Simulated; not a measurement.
Functionals compared on H on the 1x1 (0001) surface of beta Si3N4 (cut with top plane 4 N + 3 Si), one in a 1x1 cell, started at the site 'over Si at depth 1.6 Å', in the program (plane waves, PAW). The structure was relaxed with PBE; the other rows are single points on it, each with its references at the same level. Cutoff 420 eV. The points keep PBE's geometry, so the relaxation of a polaron and the settling of charge on one site are left out.

Host crystal: beta Si3N4, with a band gap (PBE, scalar-relativistic without spin-orbit coupling).

Set-up: 43 atoms, 7.8 Å thick at the start under the adsorbate (thin: gaps and levels are the slab's own); mesh 3x3x1; 0.01 eV smearing; dipole correction on; 21 atoms held, the rest relaxed; no symmetry held; spin-polarised, ending with about 1.0 μB a cell; orders that need a larger cell were not tried, no spin-orbit, no U, no dispersion correction. At the end it is bonded to N. In PBE it is, or lies within 0.03 eV of, the lowest of the starts that converged. These notes are the PBE run's. Adsorption energies are against ½ H2(g). A negative adsorption energy means that the adsorbate is more stable on the surface than in its reference.

| functional | adsorption energy (eV) | gap of the slab on its k-mesh (eV) | highest filled level below the top vacuum level (eV) | magnetic moment of the cell (μB) | rough cost of the single point |
|---|---|---|---|---|---|
| PBE | -0.91 | 1.42 | 4.95 | 1.00 | – |
| RPBE | -0.81 | 1.57 | 4.90 | 1.00 | roughly 7 core-minutes |

The program is a quantum-chemistry and plane-wave code.
